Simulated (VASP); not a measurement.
# KI: energy against volume

KI (rock salt, Fm-3m, 46.388 Å³/atom and stress up to 0.01 GPa in the relaxed cell, cube axes along x, y and z) under an equal strain ε along all three axes. PBE in VASP (plane waves, PAW), 480 eV, 8×8×8 Γ-centred mesh, Gaussian smearing 0.05 eV; ions are relaxed, or left where forces stay under 0.02 eV/Å, within the symmetry of each cell. Against the start cell, which lies near the measured one, the relaxed cell differs by 5.0 % in volume; the values below rest on it.

Here V stands for volume and E for E less E0.

```csv
volume (Å³/atom),E less E0 (meV/atom),pressure (GPa)
42.3370,?,?
43.6599,6.25,0.75
44.3316,3.50,0.54
45.0101,1.57,0.35
45.6956,0.42,0.17
46.3879,0.00,0.00
47.0872,0.28,-0.15
47.7935,1.21,-0.29
48.5068,2.75,-0.42
49.2272,4.88,-0.54
```

Taking the third-order Birch-Murnaghan form, a cubic in V^(-2/3) for E over the 9 complete rows: With u = V^(-2/3) - 0.0775, the rows have u = 0.0031513, 0.0023346, 0.0015302, 0.0007379, -0.0000425, -0.0008113, -0.0015687, -0.0023149, -0.0030502. Least squares gives E = 0.007 + 131.5·u + 576698·u² + 3258913·u³. Residuals (row less fit): 0.000, 0.001, 0.000, 0.001, -0.002, 0.002, 0.003, -0.003, 0.001; standard error 0.002 (degrees of freedom: 5). Its minimum lies at u = -0.0001141, so V0 = (0.0773859)^(-3/2) = 46.45. There d²E/du² = 1151000 and d³E/du³ = 1.955e7, so B0 = (4/9) × 46.45^(-7/3) × 1151000 × 0.160218 = 10.6 GPa (the last factor turns the table's units into GPa), and B0' = 4 + (2/3) × 0.0773859 × (1.955e7)/1151000 = 4.9. B0' rests on the cubic coefficient alone and has a standard error of 0.1 from these residuals.

Q: Estimate the missing E (V = 42.3370); what did the run itself give?

A: u = 0.0048228, so E = 0.007 + 131.5 × 0.0048228 + 576698 × 0.0048228² + 3258913 × 0.0048228³ = 14.420 meV/atom. The calculation gives 14.40 meV/atom, 0.020 meV/atom below the prediction (0.1 % of the range of E in the table). The row lies outside the fitted rows, so this is an extrapolation. The scatter of the fitted rows lies at the last printed digit.

Spin-orbit coupling is left out, which can shift these values for the heavy elements here. Other structures, which can take over under pressure, weren't tried. The same form fitted to the pressure column gives B0' = 4.8; series where the two differ by over 0.4 aren't shown. Rows are the converged runs of the series near zero and its far end, less any whose ions stayed unrelaxed beside relaxed ones; series whose fitted rows scatter by over a few per cent of the range, as at a crossing or softening among them, aren't shown in this form.
